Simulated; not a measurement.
Start from SrO in the rock salt structure (space group Fm-3m, No. 225; a = 5.195 Å). Axes: x, y, z lie along the cube axes.

Method: PBE, PAW, 420 eV (without spin-orbit coupling).

Base values:

* **Valence-band top at Γ**: 0.00, 0.00, 0.00 eV
* **Band gap**: 3.33 eV
* **Pressure**: 0.00 GPa

One thing is altered: biaxial strain −2.00 %, plane normal [001], relaxed out of plane (Cartesian); in-plane vectors clamped, the third vector and the atoms free.

Question: How does this affect the valence-band top at Γ?

Answer: The valence-band top at Γ (three highest levels, from the VBM) changes from 0.00, 0.00, 0.00 eV to 0.00, 0.00, -0.11 eV.

Question: What does the calculation give for the out-of-plane strain after the change?

Answer: The out-of-plane strain comes out as +1.24 %.

Question: How does this affect the band gap?

Answer: The band gap shrinks by 0.08 eV (3.33 eV → 3.25 eV).

Question: What does the calculation give for the pressure after the change?

Answer: The pressure (mean of the normal stresses, compression positive) goes from zero to 2.75 GPa.

Question: What does the calculation give for the energy relative to the base after the change?

Answer: The energy rises by 8.6 meV/atom.

No phonon test of stability was made.
